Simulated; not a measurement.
Band offset of AlN/GaN (001) on AlN by the potential line-up, from a (001) superlattice of 6 double layers of AlN and 6 of GaN (both in the zinc blende type), in-plane lattice that of AlN strained by +2 %; the cell holds Al6N12Ga6 (AlN and GaN held in this type, which need not be the stable form). Offsets are the edge of GaN less that of AlN.

Levels used, each named beside its values: PBE (plane waves to 420 eV, PAW); r2SCAN (plane waves to 500 eV, PAW); HSE06 (plane waves to 420 eV, PAW); HSE06 with spin-orbit coupling (plane waves to 420 eV, PAW). Geometries and values that name no level are of the first. Values not marked SOC have no spin–orbit coupling; PBE gaps are too small against experiment. Its k-point mesh 8×8×1, Fermi–Dirac width 0.01 eV. HSE06 ran on meshes of its own (5×5×1, 6×6×5, 6×6×4, 5×5×4); its edges and gaps are taken over the mesh and over extra points off it, mostly where PBE has its edges.

```
quantity (eV)                                          AlN    GaN
---------------------------------------------------  -----  -----
valence edge over the bulk's mean potential (HSE06)  2.507  3.445
conduction edge over the same (HSE06)                6.799  6.249
```

In the superlattice the mean electrostatic potential energy in GaN lies -0.187 eV against that in AlN (PBE).

Q: Work out the offsets and the type of alignment.

A: Valence: 3.445 − (2.507) + (-0.187) = +0.75 eV. Conduction: 6.249 − (6.799) + (-0.187) = -0.74 eV. The junction is type I (straddling).
